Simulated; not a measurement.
Abridged output:

```
Relaxation: its limit of steps is 60 (relax.max_steps)
Pseudopotential: In, paw, valence charge 13
Pseudopotential: Ga, paw, valence charge 13
Pseudopotential: Zn, paw, valence charge 12
Pseudopotential: O, paw, valence charge 6
Crystal: 7 atoms, lattice volume = 82.605 Å³
Basis set: ecut = 420 eV, 1643 PW (Γ), exchange–correlation on 120×120×120 points (8 copies of the dense FFT grid, shifted against one another)
Bands: 38, of which v1, the nominal top of the filled ones, is band 31 counted from 1 (30 counted from 0)
Symmetry: 6 space group operations
k-points: 146 of 1331 (time reversal used)
Functional: x = pbe(κ = 0.804, μ = 0.2195149727645171), c = pbe(β = 0.06672455060314922)
SCF iter   1: F=—  HF=-14971.051522 eV  |F-HF|=—  |Δ(HF+E_count)|=         —  Δρ=1.99e-3  dr2=6.77e-3  ethr=1.77e-3  ⟨swp⟩=6.0  Hψ=21236  notcnv=0  defer=3
SCF iter   2: F=—  HF=-14971.051422 eV  |F-HF|=—  |Δ(HF+E_count)|=   1.00e-4  Δρ=1.01e-3  dr2=1.90e-3  ethr=1.09e-5  ⟨swp⟩=2.0  Hψ=9734  notcnv=0  defer=13
SCF 1 converged in 8 iterations: F = -14971.051032 eV  dr2 = 7.33e-8
relax step   1: F+E_penalty+E_count = -14971.05103230 eV  Δ(F+E_penalty+E_count) = +0.000e0 eV  max|allowed force component| = 9.627e-4 eV/Å  Δτ_max = 0.0000 Å  P = +4.499 GPa  Ω = 82.605 Å³  (8 SCF iters, dr2 threshold 1.00e-7 eV, accepted)
[... steps on the carried basis left out ...]
relax step   7: F+E_penalty+E_count = -14970.96770444 eV  Δ(F+E_penalty+E_count) = +2.902e-4 eV  max|allowed force component| = 2.872e-3 eV/Å  Δτ_max = 0.0000 Å  P = +9.000 GPa  Ω = 80.612 Å³  stress off target by 2.83e-3 GPa  SCF on the basis re-selected at this cell (its energy is not comparable with the rows above)  (7 SCF iters)
SCF converged after 7 iterations
Free energy (F): -14970.967704 eV
Internal energy: -14970.967704 eV  (E = F + TS)
E sigma→0 (E₀):  -14970.967704 eV
Entropy (-TS):   -0.000000 eV (-0.000 meV/atom)
Fermi energy:    9.445964 eV
--- Forces (eV/Å), atoms counted from 1 ---
  atom   1  In     0.00000000    -0.00000000     0.00059259
  atom   2  Ga     0.00000000    -0.00000000     0.00287236
  atom   3  Zn    -0.00000000    -0.00000000     0.00053492
  atom   4  O     -0.00000000     0.00000000    -0.00193934
  atom   5  O      0.00000000     0.00000000    -0.00068333
  atom   6  O      0.00000000     0.00000000    -0.00222262
  atom   7  O     -0.00000000    -0.00000000     0.00084578
--- Stress (GPa, compression-positive) ---
        9.001345       0.000000      -0.000000
        0.000000       9.001345       0.000000
       -0.000000       0.000000       8.997174
  P = ⅓ Tr σ = 9.0000 GPa (90.000 kbar)
--- Relaxed structure (5 steps of the walk, 5 accepted, 2 SCFs on fresh bases) ---
  cell:  # Å, volume = 80.6122 Å³
    - [1.6499332442918104, 0.9525894027202628, 8.548256033257772]
    - [-1.6499332442918104, 0.9525894027202628, 8.548256033257772]
    - [-1.920123318966501e-33, -1.9051788054901024, 8.548256033252247]
  atoms:
    - { symbol: In, position: [0.9971205747405756, 0.9971205747405756, 0.9971205747405756] }
    - { symbol: Ga, position: [0.2128111777961867, 0.2128111777961867, 0.2128111777961867] }
    - { symbol: Zn, position: [0.7812294866496018, 0.7812294866496018, 0.7812294866496017] }
    - { symbol: O, position: [0.13609180592021738, 0.13609180592021738, 0.13609180592021738] }
    - { symbol: O, position: [0.8789851054110556, 0.8789851054110556, 0.8789851054110555] }
    - { symbol: O, position: [0.28870845991511956, 0.28870845991511956, 0.28870845991511956] }
    - { symbol: O, position: [0.7050533895672433, 0.7050533895672433, 0.7050533895672433] }
```

Q: What was computed, and what are the main results?

A: ZnInGaO4, 7 atoms in the cell, with PBE, PAW, 420 eV (no spin-orbit coupling), from a series relaxed to a target (pressure 9 GPa). The last SCF converged to F = -14970.967704 eV, or -2138.7097 eV per atom, at a pressure of 9.00 GPa. The total energy compares only with runs of the same code, potentials and settings.

Load acts through the strain it causes; cell and atoms are relaxed under it. No phonon test of stability was made. No other phases were tried under pressure. The cell was made from ZnInGaO4 (space group R3m, No. 160; an ordered model with Ga and Zn in separate layers, whereas the real crystal mixes them on one site) by this change: pressure 9 GPa.

Keys are those of the program.
